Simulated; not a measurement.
Unnamed-code run on a (100) slab of AlB2 (cut from a parent of space group no. 191; 9 atoms in the cell): self-consistent single point

Method of the run: PBEsol, default PAW files made with PBE (plane waves; the unnamed code).

Input as run:

Unnamed-code input:
```yaml
crystal:
  lattice:
    - [3.00097000, 0.00000000, 0.00000000]
    - [0.00000000, 3.25022000, 0.00000000]
    - [0.00000000, 0.00000000, 20.93038200]
  atoms:
    - { symbol: Al, position_ang: [0.75024250, 0.00000000, 7.86628640] }
    - { symbol: B, position_ang: [2.25072750, 1.62511000, 6.99999882] }
    - { symbol: B, position_ang: [2.25072750, 1.62511000, 8.73259491] }
    - { symbol: Al, position_ang: [2.25072750, 0.00000000, 10.46519100] }
    - { symbol: B, position_ang: [0.75024250, 1.62511000, 9.59890342] }
    - { symbol: B, position_ang: [0.75024250, 1.62511000, 11.33147858] }
    - { symbol: Al, position_ang: [0.75024250, 0.00000000, 13.06409560] }
    - { symbol: B, position_ang: [2.25072750, 1.62511000, 12.19778709] }
    - { symbol: B, position_ang: [2.25072750, 1.62511000, 13.93038318] }
basis:
  ecutwfc: 30.9 Ry
kpoints:
  mp_grid: { grid: [10, 9, 1] }
hamiltonian:
  xc: pbesol
  pseudopotentials: { kind: paw }
scf:
  occupations: { method: gaussian, width: 0.0073 Ry }
output:
  forces: true
  eigenvalues: true
  stress: true
```

Log, with long lists cut:

```
WARN dft: RAYON_NUM_THREADS=1 ignored (pool sized by the plan → 1); use --threads N
Pseudopotentials: kind: paw
Pseudopotential: Al, paw, valence charge 3
Pseudopotential: B, paw, valence charge 3
Crystal: 9 atoms, lattice volume = 204.151 Å³
Basis set: ecut = 420.4159175005146 eV, 3985 PW (Γ), exchange–correlation on 48×48×288 points (8 copies of the dense FFT grid, shifted against one another)
Bands: 23, of which v1, the nominal top of the filled ones, is band 14 counted from 1 (13 counted from 0)
Symmetry: 8 space group operations
Space group: Pmmm (ITA 47), of the structure as read, at distance tolerance 5.9e-5 Å
k-points: 30 of 90
PAW frozen core: Al, regenerated for the run's functional, and the local potential with it
PAW frozen core: B, regenerated for the run's functional, and the local potential with it
Initial density: superposition of atomic densities (neutral atoms: chi_scale 0, normalization atom), corrected by the library's trained network
Initial wavefunctions: pseudopotential atomic-orbital guess
Eigensolver: davidson
Functional: x = pbesol(κ = 0.804, μ = 0.12345679012345678), c = pbesol(β = 0.046)
SCF iter   1: F=—  HF=-2484.862685 eV  |F-HF|=—  |Δ(HF+E_count)|=         —  Δρ=3.82e-3  dr2=6.27e-2  ethr=1.77e-3  ⟨swp⟩=8.9  Hψ=4909  notcnv=0  defer=4
all-band conjugate gradients solve this SCF's bands
preconditioner: auto → LDOS
SCF iter   2: F=—  HF=-2484.854140 eV  |F-HF|=—  |Δ(HF+E_count)|=   8.55e-3  Δρ=1.67e-3  dr2=2.85e-2  ethr=2.32e-4  ⟨swp⟩=2.6  Hψ=1536  notcnv=0  defer=89
SCF iter   3: F=—  HF=-2484.850626 eV  |F-HF|=—  |Δ(HF+E_count)|=   3.51e-3  Δρ=5.79e-4  dr2=1.13e-3  ethr=1.05e-4  ⟨swp⟩=2.7  Hψ=971  notcnv=0  defer=89
SCF iter   4: F=—  HF=-2484.850510 eV  |F-HF|=—  |Δ(HF+E_count)|=   1.16e-4  Δρ=1.52e-4  dr2=1.68e-4  ethr=4.19e-6  ⟨swp⟩=2.9  Hψ=1235  notcnv=0  defer=89
SCF iter   5: F=—  HF=-2484.850480 eV  |F-HF|=—  |Δ(HF+E_count)|=   3.02e-5  Δρ=4.00e-5  dr2=9.87e-6  ethr=6.22e-7  ⟨swp⟩=2.4  Hψ=941  notcnv=0  defer=89
SCF iter   6: F=—  HF=-2484.850549 eV  |F-HF|=—  |Δ(HF+E_count)|=   6.91e-5  Δρ=6.79e-6  dr2=2.11e-7  ethr=3.65e-8  ⟨swp⟩=2.5  Hψ=1071  notcnv=0  defer=83
SCF iter   7: F=-2484.850549 eV  HF=-2484.850549 eV  |F-HF|=9.37e-9  |Δ(HF+E_count)|=   2.12e-7  Δρ=1.53e-6  dr2=1.02e-8  ethr=3.70e-10  ⟨swp⟩=14.9  Hψ=4534  notcnv=0
SCF 1 converged in 7 iterations: F = -2484.850549 eV  dr2 = 1.02e-8
SCF converged after 7 iterations
Free energy (F): -2484.850549 eV
Harris-Foulkes:  -2484.850549 eV  (|F-HF|=9.37e-9)
Internal energy: -2484.841404 eV  (E = F + TS)
E sigma→0 (E₀):  -2484.845976 eV
Entropy (-TS):   -0.009145 eV (-1.016 meV/atom)
Fermi energy:    0.568771 eV
--- Per-component energies (eV) ---
  E_band       = -142.707884
  E_kinetic    = 360.102250
  E_local      = -9161.410942  (includes V_loc(G=0)·N_el)
  E_nonlocal   = 97.712725
  E_hartree    = 4450.983231
  E_xc         = -309.238823
  E_vxc        = -315.067003  (∫ρ·V_xc dr)
  E_paw        = -1815.950256  (= ΣΔE_a)
  E_vpaw       = -26.017513  (= ΣTr[D̂ρ^β])
  E_aug_tail   = -0.000027  (compensation charges beyond the density's cutoff)
  E_ewald      = 3892.814755
  E_core_change = 0.145683  (= ΣΔE_core)
  E_smearing   = -0.009145  (= −TS)
  E_closure    = -0.000000  (closes the sum)
  Σ components = -2484.850549   (vs F -2484.850549, Δ=0.00e0)
--- Forces (eV/Å), atoms counted from 1 ---
  atom   1  Al     0.00000000     0.00000000    -1.78086440
  atom   2  B      0.00000000     0.00000000     1.19272213
  atom   3  B      0.00000000     0.00000000    -0.20943064
  atom   4  Al     0.00000000     0.00000000     0.00000000
  atom   5  B      0.00000000     0.00000000     0.40332001
  atom   6  B      0.00000000     0.00000000    -0.40332001
  atom   7  Al     0.00000000     0.00000000     1.78086440
  atom   8  B      0.00000000     0.00000000     0.20943064
  atom   9  B      0.00000000     0.00000000    -1.19272213
  max |Σ_I F_I| component: 7.89e-31 eV/Å
--- Stress (GPa, compression-positive) ---
       -5.915241       0.000000       0.000000
        0.000000      -4.760466       0.000000
        0.000000       0.000000       0.798741
  P = ⅓ Tr σ = -3.2923 GPa (-32.923 kbar)
  The stress holds the Pulay correction. Without it, at fixed plane waves, as pw.x and ABINIT print it: P = -3.3709 GPa
--- Band table (eV; the first three rows and the last of 30) ---
  k-point 0: bands = ["-14.4919", "-12.9444", "-10.6239", "-7.9587", "-4.8763", "-3.8229", "-3.3661", "-2.3547", "-1.9996", "-1.9438", "-0.6223", "0.7260", "0.7361", "2.2193", "2.2246", "2.4966", "2.6153", "3.3883", "3.8019", "4.6760", "5.7046", [...]
  k-point 1: bands = ["-14.3488", "-12.8049", "-10.4892", "-7.8299", "-4.9286", "-4.7604", "-3.4558", "-3.2940", "-1.9273", "-1.8030", "-0.7489", "-0.1835", "1.2928", "2.0569", "2.5861", "2.8570", "3.4115", "3.4733", "4.0382", "4.6168", "5.7856", [...]
  k-point 2: bands = ["-13.9284", "-12.3961", "-10.1003", "-7.4545", "-6.7925", "-5.2783", "-4.4567", "-3.1001", "-2.3198", "-1.7329", "-1.6281", "-0.2332", "-0.1757", "2.7530", "2.8327", "3.4581", "3.7056", "4.1589", "4.8110", "6.0063", "6.2103", [...]
  k-point 29: bands = ["-9.4519", "-9.3939", "-8.1710", "-7.8725", "-6.3332", "-6.3162", "-5.7706", "-5.3846", "-5.1597", "-4.5100", "-3.4050", "-1.6135", "-1.5484", "-0.7895", "-0.2224", "0.4968", "0.8782", "1.2757", "2.0862", "4.1957", "5.3095", [...]
```

The run converged in 7 iterations.

The starting cell has typed, rounded lattice constants, without a prior relaxation at this level. The slab is cut from that crystal, and its faces are unrelaxed. Its lattice was rescaled by up to half a per cent. Spin polarisation is off, though cut faces can carry moments; the slab shows no gap. Forces in this geometry exceed 1 eV/Å.
